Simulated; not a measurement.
The parent structure is MgS in the rock salt structure (space group Fm-3m, No. 225; a = 5.2030 Å).

Structures relaxed with DFT with r2SCAN, PAW potentials and a 500 eV plane-wave cutoff, scalar-relativistic without spin-orbit coupling.

Base:

Simulated powder pattern, Cu Kα1, λ = 1.54056 Å (kinematic, ideal powder, no thermal factors, no anomalous dispersion; the 8 strongest lines at most, above 2 %, up to 2θ = 90°):

```
2θ (°)  I/Imax (%)    hkl
------  ----------  -----
29.72          3.7  (111)
34.45          100  (200)
49.51           66  (220)
61.71           22  (222)
72.62          9.8  (400)
82.92           27  (420)
```

Now apply this change: the cell is scaled by 1.0050 in all directions; the atoms relax in the strained cell.

**Question.** How do the reflections move or split?

**Answer.** 
Simulated powder pattern, Cu Kα1, λ = 1.54056 Å (kinematic, ideal powder, no thermal factors, no anomalous dispersion; the 8 strongest lines at most, above 2 %, up to 2θ = 90°):

```json
[
 {"2θ (°)": "29.56", "I/Imax (%)": "3.7", "hkl": "(111)"},
 {"2θ (°)": "34.27", "I/Imax (%)": "100", "hkl": "(200)"},
 {"2θ (°)": "49.25", "I/Imax (%)": "66", "hkl": "(220)"},
 {"2θ (°)": "61.37", "I/Imax (%)": "22", "hkl": "(222)"},
 {"2θ (°)": "72.20", "I/Imax (%)": "9.8", "hkl": "(400)"},
 {"2θ (°)": "82.41", "I/Imax (%)": "27", "hkl": "(420)"}
]
```

The indices refer to the base's conventional cell; one index is shown for lines that coincide.

Stability against distortions was not tested.
